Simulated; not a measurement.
Start of a relaxation of an H-capped Si nanowire along [110], 8 atoms a period besides the caps:

```yaml
crystal:
  lattice:
    - [17.50000, 0.00000, 0.00000]
    - [0.00000, 20.00000, 0.00000]
    - [0.00000, 0.00000, 3.86787]
  atoms:
    - { symbol: Si, position: [0.38949, 0.46581, 0.00000] }
    - { symbol: Si, position: [0.38949, 0.53419, 0.50000] }
    - { symbol: Si, position: [0.50000, 0.32906, 0.50000] }
    - { symbol: Si, position: [0.50000, 0.39744, 0.00000] }
    - { symbol: Si, position: [0.50000, 0.60256, 0.50000] }
    - { symbol: Si, position: [0.50000, 0.67094, 0.00000] }
    - { symbol: Si, position: [0.61051, 0.46581, 0.00000] }
    - { symbol: Si, position: [0.61051, 0.53419, 0.50000] }
    - { symbol: H, position: [0.32184, 0.42395, 0.00000] }
    - { symbol: H, position: [0.32184, 0.57605, 0.50000] }
    - { symbol: H, position: [0.43235, 0.28720, 0.50000] }
    - { symbol: H, position: [0.56765, 0.28720, 0.50000] }
    - { symbol: H, position: [0.43235, 0.71280, 0.00000] }
    - { symbol: H, position: [0.56765, 0.71280, 0.00000] }
    - { symbol: H, position: [0.67816, 0.42395, 0.00000] }
    - { symbol: H, position: [0.67816, 0.57605, 0.50000] }
```

The numbers are results of PBE (plane waves to 420 eV, PAW), not measurements. Mesh 1×1×8. No spin polarisation. Periodic along z alone, with about 11 Å of vacuum beside it. An idealised model, cut from the bulk lattice. Fermi–Dirac width 0.02 eV. Atoms and the period are free.

Task: What does it relax into, and how much energy is released?

Result: The free energy falls by 0.204 eV a period.

```yaml
crystal:
  lattice:
    - [17.50000, 0.00000, 0.00000]
    - [0.00000, 20.00000, 0.00000]
    - [0.00000, 0.00000, 3.88317]
  atoms:
    - { symbol: Si, position: [0.39070, 0.46653, 0.00000] }
    - { symbol: Si, position: [0.39070, 0.53347, 0.50000] }
    - { symbol: Si, position: [0.50000, 0.33073, 0.50000] }
    - { symbol: Si, position: [0.50000, 0.39755, 0.00000] }
    - { symbol: Si, position: [0.50000, 0.60245, 0.50000] }
    - { symbol: Si, position: [0.50000, 0.66927, 0.00000] }
    - { symbol: Si, position: [0.60930, 0.46653, 0.00000] }
    - { symbol: Si, position: [0.60930, 0.53347, 0.50000] }
    - { symbol: H, position: [0.32088, 0.42269, 0.00000] }
    - { symbol: H, position: [0.32088, 0.57731, 0.50000] }
    - { symbol: H, position: [0.43079, 0.28649, 0.50000] }
    - { symbol: H, position: [0.56921, 0.28649, 0.50000] }
    - { symbol: H, position: [0.43079, 0.71351, 0.00000] }
    - { symbol: H, position: [0.56921, 0.71351, 0.00000] }
    - { symbol: H, position: [0.67912, 0.42269, 0.00000] }
    - { symbol: H, position: [0.67912, 0.57731, 0.50000] }
```
